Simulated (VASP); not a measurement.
**PbI2: energy against strain**

PbI2 (1T layered, P-3m1, 48.468 Å³/atom and stress up to 0.05 GPa in the relaxed cell, c along z) under an equal strain ε along x and y, with z held. PBE in VASP (plane waves, PAW), 480 eV, 8×8×6 Γ-centred mesh, Gaussian smearing 0.05 eV; ions are relaxed, or left where forces stay under 0.02 eV/Å, within the symmetry of each cell. Against the start cell, which lies near the measured one, the relaxed cell differs by 15.7 % in volume and 9.9 % in c; the values below rest on it.

Here s stands for strain and y for E less E0.

```csv
strain (%),E less E0 (meV/atom)
-3.00,?
-1.50,1.76
-1.00,0.79
-0.50,0.19
0.00,0.00
0.50,0.12
1.00,0.63
1.50,1.49
```

Using a parabola, estimate the missing y at s = -3.00 from the other rows, showing the fit.

Least squares gives y = -0.018 - 0.0857·s + 0.7295·s². Residuals (row less fit): 0.008, -0.007, -0.017, 0.018, -0.002, 0.004, -0.005; standard error 0.014 (degrees of freedom: 4). Twice the quadratic coefficient over the volume, 2 × 0.7295 meV × 10⁴ × 0.1602 / 48.468 Å³, is the elastic constants 2(C11 + C12) = 48.2 ± 0.4 GPa (± standard error of the fit, which holds the terms cut off). At the withheld row, y = -0.018 - 0.0857 × (-3.0) + 0.7295 × (-3.0)² = 6.805 meV/atom. The calculation gives 7.19 meV/atom, 0.385 meV/atom above the prediction (5.4 % of the range of y in the table). The row lies outside the fitted rows, so this is an extrapolation. From the scatter of the fitted rows alone, a prediction at this place has a standard error of 0.053 meV/atom, so the miss is 7.3 times that.

A polynomial of degree 3 through the 12 other runs of the series gives 7.17 there, so most of the miss is curvature that the fit leaves out. Spin-orbit coupling is left out, which can shift these values for the heavy elements here. For PbI2: without a dispersion term in the relaxation, distances and binding between the weakly bound layers, chains or molecules are unreliable, and so is what depends on them. Rows are the converged runs of the series near zero and its far end, less any whose ions stayed unrelaxed beside relaxed ones; series whose fitted rows scatter by over a few per cent of the range, as at a crossing or softening among them, aren't shown in this form. Most that stay on the fit to the last digits aren't either.
